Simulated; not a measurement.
**Zn(S,Se) alloys, wurtzite start, 16-atom cells**

Cells and atoms relaxed. Order is of the mixed sites (0 random, negative unlike neighbours favoured); cells of high symmetry are ordered arrangements. Sheared cells and those that changed their type are left out. Enthalpies are against end members in the wurtzite type. The wurtzite type need not be the stable form of ZnS and ZnSe, so that mixing against the stable forms can cost more.

The numbers are results of PBE (plane waves to 420 eV, PAW), not measurements. No spin–orbit coupling; PBE gaps are too small against experiment.

| site fractions | space group | order in the first shell | volume (Å³/atom) | mixing enthalpy (meV a site of the first mixed sublattice) | PBE gap (eV) |
|---|---|---|---|---|---|
| (1) S 0.250, Se 0.750 | Pmc2_1 | -0.11 | 22.66 | 9 | 1.39 |
| (2) S 0.500, Se 0.500 | P1 | -0.17 | 21.81 | 15 | 1.54 |
| (3) S 0.500, Se 0.500 | Pca2_1 | 0.00 | 21.80 | 12 | 1.60 |
| (4) S 0.500, Se 0.500 | Pmc2_1 | -0.33 | 21.81 | 14 | 1.55 |
| (5) S 0.500, Se 0.500 | P1 | -0.17 | 21.81 | 15 | 1.54 |
| (6) S 0.625, Se 0.375 | P1 | -0.07 | 21.39 | 13 | 1.70 |
| (7) S 0.875, Se 0.125 | Pm | -0.14 | 20.57 | 7 | 1.92 |
